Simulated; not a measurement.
A 96-atom cell of Ce on the Si site in alpha cristobalite, charge −1, off equilibrium (a step of a relaxation). Method: PBE, PAW (plane waves to 420 eV). 2×2×2 shifted k-points, spin-polarised from a moment of 1 μB. The relaxation began from the geometry relaxed at the charge before, with small random moves.

```
96
Lattice="10.166 0.000 0.000 0.000 10.166 0.000 0.000 0.000 14.198" Properties=species:S:1:pos:R:3 pbc="T T T"
Ce     1.283     3.787     1.752
Si     1.707     1.341    -0.412
Si     3.728     3.425     3.932
Si     4.135     0.949     5.545
O      0.238     1.502     5.765
O      1.307     0.635     1.040
O      2.062     2.852    -0.151
O      2.200     3.079     3.676
O      2.829     1.263     6.467
O      4.598     2.199     4.637
O      3.968     4.695     4.970
O      4.438     3.805     2.472
Si     1.016     4.062     8.875
Si     1.321     1.573     6.968
Si     3.495     3.747    10.791
Si     4.080     0.936    12.239
O      0.393     1.112    12.811
O      0.911     0.495     8.126
O      1.295     3.052     7.642
O      2.016     3.792    10.117
O      2.866     0.389    13.134
O      3.775     2.241    11.305
O      3.580     4.837    11.987
O      4.577     4.153     9.633
Si     0.958     9.379     1.738
Si     1.474     6.761     0.375
Si     3.517     8.736     3.489
Si     3.950     6.258     5.327
O      0.392     6.186     5.839
O      1.828     5.990     1.696
O      0.881     8.285     0.550
O      2.038     9.053     2.912
O      2.906     6.547     6.553
O      3.597     7.220     4.069
O      3.854     9.759     4.707
O      4.591     8.932     2.288
Si     1.146     9.189     8.760
Si     1.371     6.579     7.058
Si     3.922     8.671    10.263
Si     3.761     6.406    12.387
O      0.248     5.938    13.801
O      1.189     5.581     8.326
O      1.001     8.077     7.579
O      2.632     9.132     9.400
O      2.707     6.887    13.491
O      3.551     7.305    11.041
O      4.439     9.876    11.210
O      5.120     8.307     9.221
Si     5.875     4.132     1.802
Si     6.496     1.570     0.058
Si     8.483     3.616     3.177
Si     8.833     1.323     5.358
O      5.372     0.620     6.561
O      6.303     0.503     1.272
O      6.205     3.064     0.613
O      6.969     4.244     2.990
O      7.942     1.516     6.714
O      8.335     2.386     4.270
O      9.338     4.839     3.939
O      9.251     3.232     1.849
Si     6.052     3.933     8.992
Si     6.581     1.150     7.502
Si     8.672     3.709    10.687
Si     8.999     1.133    12.427
O      5.452     1.221    13.058
O      6.941    -0.040     8.555
O      6.108     2.449     8.343
O      7.169     4.067    10.172
O      8.012     1.474    13.666
O      8.734     2.174    11.194
O      9.072     4.688    11.905
O      9.656     3.893     9.408
Si     6.110     9.144     1.772
Si     6.309     6.622    -0.059
Si     8.634     8.940     3.599
Si     9.204     6.080     4.953
O      5.423     6.667     5.892
O      5.788     5.592     1.067
O      6.394     8.124     0.545
O      7.131     8.852     2.996
O      7.949     5.816     5.949
O      9.032     7.466     4.135
O      8.619     9.947     4.869
O      9.665     9.458     2.467
Si     6.684     8.562     8.883
Si     6.672     6.267     6.833
Si     8.981     8.574    10.916
Si     9.170     6.045    12.787
O      5.302     6.633    12.868
O      6.288     5.067     7.857
O      7.104     7.617     7.635
O      7.625     8.135    10.131
O      7.784     6.223    13.604
O      9.443     7.301    11.793
O      8.601     9.827    11.855
O     10.177     8.949     9.889
```

**Question.** Which atoms (counted from 1) feel the largest forces, and how much energy is released by the end of this relaxation?

**Answer.** 
```tsv
atom	Fx	Fy	Fz	size (eV/Å)
Si16	1.44	-0.23	-1.37	2.00
Si2	-1.56	-0.95	0.37	1.86
Si26	-0.49	0.32	-1.22	1.35
Si51	-0.03	0.41	1.03	1.11
Si4	0.05	-0.52	0.73	0.90
Si3	0.67	0.41	0.41	0.89
```
Relaxation lowers the energy by 0.38 eV.
